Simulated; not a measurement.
Start of a relaxation of (Al,W)N alloy cell Al7WN8 (rock salt start), prepared with a machine-learned potential:

```yaml
crystal:
  lattice:
    - [0.00000, 4.12405, 4.12405]
    - [4.12405, 0.00000, 4.12405]
    - [4.12405, 4.12405, 0.00000]
  atoms:
    - { symbol: Al, position: [0.00002, 0.00007, 0.99993] }
    - { symbol: Al, position: [0.00011, 0.00000, 0.49989] }
    - { symbol: Al, position: [0.00003, 0.49997, 0.99992] }
    - { symbol: Al, position: [0.99986, 0.50011, 0.50011] }
    - { symbol: W, position: [0.49994, 0.00004, 0.00005] }
    - { symbol: Al, position: [0.50002, 0.99998, 0.49991] }
    - { symbol: Al, position: [0.50010, 0.49999, 0.99990] }
    - { symbol: Al, position: [0.50001, 0.50007, 0.49993] }
    - { symbol: N, position: [0.23738, 0.26263, 0.26263] }
    - { symbol: N, position: [0.23743, 0.26258, 0.73734] }
    - { symbol: N, position: [0.23743, 0.73734, 0.26258] }
    - { symbol: N, position: [0.24988, 0.74995, 0.75024] }
    - { symbol: N, position: [0.74987, 0.24996, 0.25023] }
    - { symbol: N, position: [0.76265, 0.26256, 0.73736] }
    - { symbol: N, position: [0.76266, 0.73735, 0.26257] }
    - { symbol: N, position: [0.76261, 0.73740, 0.73740] }
```

Calculation: PBE (plane waves to 420 eV, PAW). Spin–orbit coupling is left out. Its k-point mesh 5×5×5, Fermi–Dirac width 0.05 eV.

Held fixed: nothing of the cell; free forces relaxed under 0.03 eV/Å.

What does it relax into, and how much energy is released?

The energy falls by 0.096 eV, and the end has space group Fm-3m.

```yaml
crystal:
  lattice:
    - [-0.00001, 4.12520, 4.12520]
    - [4.12520, 0.00000, 4.12520]
    - [4.12520, 4.12520, -0.00001]
  atoms:
    - { symbol: Al, position: [0.00003, 0.00000, 0.99996] }
    - { symbol: Al, position: [0.00001, 0.00003, 0.49996] }
    - { symbol: Al, position: [0.00003, 0.50002, 0.99997] }
    - { symbol: Al, position: [0.99997, 0.50003, 0.50003] }
    - { symbol: W, position: [0.50000, 0.99999, 0.00000] }
    - { symbol: Al, position: [0.50001, 0.00004, 0.49996] }
    - { symbol: Al, position: [0.49999, 0.50001, 0.99998] }
    - { symbol: Al, position: [0.50002, 0.49999, 0.49996] }
    - { symbol: N, position: [0.24128, 0.25869, 0.25873] }
    - { symbol: N, position: [0.24127, 0.25871, 0.74130] }
    - { symbol: N, position: [0.24128, 0.74128, 0.25874] }
    - { symbol: N, position: [0.24998, 0.74999, 0.75004] }
    - { symbol: N, position: [0.74998, 0.24999, 0.25004] }
    - { symbol: N, position: [0.75872, 0.25871, 0.74130] }
    - { symbol: N, position: [0.75871, 0.74127, 0.25874] }
    - { symbol: N, position: [0.75872, 0.74126, 0.74130] }
```
